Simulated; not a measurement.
Consider this model of amorphous Hf₁₈O₃₄. The frame is taken from the quench, at a set temperature of 300 K (mean kinetic temperature of the stretch 335 K), run with the CHGNet potential and a short-range wall. O atoms were pushed apart under 1.9 Å during the dynamics, to hinder bonds among them. The volume is set by the preparation, not predicted. It is a model cell: composition and starting density were chosen by hand, and all elements were melted together. Formal charges leave 4 electrons over. Levels lie close to the Fermi energy in this frame, and no moments were tried. The stretch lasted under a few ps.

```yaml
crystal:
  lattice:
    - [8.76192, 0.00000, 0.00000]
    - [0.00000, 8.76192, 0.00000]
    - [0.00000, 0.00000, 8.76192]
  atoms:
    - { symbol: Hf, position: [0.02409, 0.75954, 0.52970] }
    - { symbol: Hf, position: [0.73797, 0.61552, 0.84650] }
    - { symbol: Hf, position: [0.42710, 0.84168, 0.04402] }
    - { symbol: Hf, position: [0.58046, 0.35700, 0.62149] }
    - { symbol: Hf, position: [0.37670, 0.70009, 0.62358] }
    - { symbol: Hf, position: [0.26702, 0.37300, 0.92794] }
    - { symbol: Hf, position: [0.14849, 0.37176, 0.48879] }
    - { symbol: Hf, position: [0.12318, 0.64081, 0.11083] }
    - { symbol: Hf, position: [0.74704, 0.95599, 0.69928] }
    - { symbol: Hf, position: [0.95843, 0.24422, 0.79114] }
    - { symbol: Hf, position: [0.88467, 0.16683, 0.37395] }
    - { symbol: Hf, position: [0.19401, 0.09311, 0.16385] }
    - { symbol: Hf, position: [0.22673, 0.02010, 0.75751] }
    - { symbol: Hf, position: [0.43547, 0.49523, 0.27062] }
    - { symbol: Hf, position: [0.58620, 0.23259, 0.03495] }
    - { symbol: Hf, position: [0.78905, 0.55121, 0.24405] }
    - { symbol: Hf, position: [0.57691, 0.93009, 0.38548] }
    - { symbol: Hf, position: [0.81181, 0.91733, 0.07163] }
    - { symbol: O, position: [0.30954, 0.80862, 0.81248] }
    - { symbol: O, position: [0.93793, 0.30222, 0.57087] }
    - { symbol: O, position: [0.67695, 0.15451, 0.56014] }
    - { symbol: O, position: [0.53131, 0.87745, 0.61042] }
    - { symbol: O, position: [0.16199, 0.58566, 0.59017] }
    - { symbol: O, position: [0.40430, 0.99882, 0.25224] }
    - { symbol: O, position: [0.36623, 0.59653, 0.06151] }
    - { symbol: O, position: [0.38116, 0.37353, 0.48518] }
    - { symbol: O, position: [0.85887, 0.73061, 0.69735] }
    - { symbol: O, position: [0.98119, 0.02579, 0.72096] }
    - { symbol: O, position: [0.09513, 0.52140, 0.92488] }
    - { symbol: O, position: [0.91473, 0.36733, 0.27615] }
    - { symbol: O, position: [0.97009, 0.69371, 0.31594] }
    - { symbol: O, position: [0.43174, 0.70310, 0.38747] }
    - { symbol: O, position: [0.46431, 0.30611, 0.82166] }
    - { symbol: O, position: [0.39479, 0.05985, 0.96372] }
    - { symbol: O, position: [0.66412, 0.80137, 0.21718] }
    - { symbol: O, position: [0.19848, 0.25855, 0.71172] }
    - { symbol: O, position: [0.75519, 0.11045, 0.89937] }
    - { symbol: O, position: [0.53962, 0.57671, 0.71561] }
    - { symbol: O, position: [0.63059, 0.45218, 0.09195] }
    - { symbol: O, position: [0.77820, 0.39645, 0.81039] }
    - { symbol: O, position: [0.87245, 0.67194, 0.03660] }
    - { symbol: O, position: [0.11681, 0.20551, 0.97911] }
    - { symbol: O, position: [0.20332, 0.85370, 0.11217] }
    - { symbol: O, position: [0.82235, 0.92387, 0.46452] }
    - { symbol: O, position: [0.64350, 0.47899, 0.41618] }
    - { symbol: O, position: [0.64673, 0.82535, 0.92750] }
    - { symbol: O, position: [0.68143, 0.11178, 0.21813] }
    - { symbol: O, position: [0.13743, 0.17054, 0.37123] }
    - { symbol: O, position: [0.38519, 0.30240, 0.12846] }
    - { symbol: O, position: [0.96150, 0.04749, 0.17788] }
    - { symbol: O, position: [0.20863, 0.89081, 0.55018] }
    - { symbol: O, position: [0.19799, 0.50861, 0.28914] }
```

Calculation: PBE, scalar-relativistic without spin-orbit coupling (plane waves to 420 eV, PAW). Sampling: one k-point at (1/4, 1/4, 1/4); Fermi-Dirac width 0.02 eV; no spin polarisation. One k-point is coarse where levels lie close to the Fermi energy, as here: forces can move by some tenths of an eV/Å on a denser mesh.

Q: What static pressure (without the ions' kinetic part) does the frame have on this sampling and cutoff?

A: 5.9 kbar

Q: Give the DFT forces beside those of the CHGNet potential, and the mean absolute difference of the components.

A: 
```csv
atom,Fx,Fy,Fz,Fx CHGNet,Fy CHGNet,Fz CHGNet
Hf1,-1.28,1.16,-0.64,-0.69,0.87,-0.57
Hf2,0.29,0.62,1.14,0.09,-0.45,0.56
Hf3,0.84,0.20,-0.03,0.22,0.16,0.11
Hf4,-0.70,-0.32,-0.57,-0.40,0.02,-0.34
Hf5,-0.55,0.87,-1.84,-0.60,0.59,-1.76
Hf6,1.22,0.27,-0.99,1.11,0.19,-0.57
Hf7,0.90,0.22,-0.56,0.78,0.52,-0.40
Hf8,-0.97,0.64,1.51,-0.86,0.10,1.14
Hf9,-0.31,0.50,1.00,-0.39,0.18,-0.37
Hf10,-1.04,0.46,0.67,-0.92,0.42,0.74
Hf11,-1.04,-1.43,0.06,-0.78,-0.89,0.13
Hf12,1.87,-1.58,0.44,1.50,-0.96,0.72
Hf13,-0.19,-0.90,-0.32,0.06,-0.74,-0.48
Hf14,0.18,0.41,1.26,0.05,0.58,1.33
Hf15,0.18,-1.44,-1.30,-0.06,-0.81,-0.88
Hf16,-0.17,0.69,0.35,-0.02,0.60,0.54
Hf17,-0.83,0.04,-0.66,-0.57,-0.11,-0.38
Hf18,-0.63,0.15,0.23,-0.47,0.00,0.55
O19,0.61,-0.12,1.85,0.31,0.27,1.66
O20,0.41,0.45,-0.73,0.10,-0.04,-0.56
O21,-0.32,-0.18,-0.42,0.03,-0.19,-0.10
O22,1.10,0.76,-0.09,1.21,0.71,0.01
O23,-0.17,0.32,0.37,-0.23,0.19,0.34
O24,0.01,-0.39,-0.02,0.01,-0.35,-0.19
O25,-0.51,0.70,-0.36,-0.27,0.61,-0.31
O26,1.07,0.01,0.31,0.80,-0.11,0.11
O27,0.32,-0.07,-0.45,0.07,0.25,-0.25
O28,1.30,-0.54,0.12,0.43,-0.32,0.15
O29,0.18,-0.64,-0.75,0.29,-0.71,-0.48
O30,-0.31,0.52,-0.57,-0.26,0.25,-0.39
O31,0.21,-0.18,0.06,0.08,-0.26,-0.02
O32,0.12,0.38,0.34,0.19,0.01,0.13
O33,1.37,0.13,0.01,0.86,0.23,0.35
O34,-0.43,-0.44,-0.67,-0.26,-0.33,-0.34
O35,-0.34,-1.01,-0.18,0.15,-0.67,-0.30
O36,-0.89,0.89,0.02,-0.59,0.16,0.07
O37,0.04,-0.42,0.32,0.17,-0.35,0.14
O38,0.99,-0.21,0.52,0.85,-0.11,0.43
O39,0.92,0.66,0.61,0.57,0.39,0.40
O40,-0.44,-0.30,-0.80,-0.20,-0.12,-0.40
O41,0.48,-0.18,0.72,0.25,0.07,0.51
O42,-0.72,-0.42,-0.86,-0.47,0.13,-0.40
O43,-0.87,0.54,-0.02,-0.67,0.20,-0.17
O44,0.29,0.50,0.55,0.12,0.47,0.51
O45,0.55,-0.14,-0.46,0.49,-0.08,-0.57
O46,-1.88,-0.29,-2.19,-1.13,0.14,-1.29
O47,0.56,0.17,0.65,0.31,0.10,0.00
O48,-0.72,0.24,0.25,-0.51,0.04,-0.06
O49,-1.76,-0.67,0.74,-1.17,-0.34,0.35
O50,1.24,0.13,0.80,0.59,-0.02,0.39
O51,-0.32,0.07,0.66,-0.36,0.03,0.50
O52,0.14,-0.85,-0.10,0.15,-0.51,-0.24
```
(forces in eV/Å)
Mean absolute difference 0.252 eV/Å against an r.m.s. DFT component of 0.74 eV/Å.
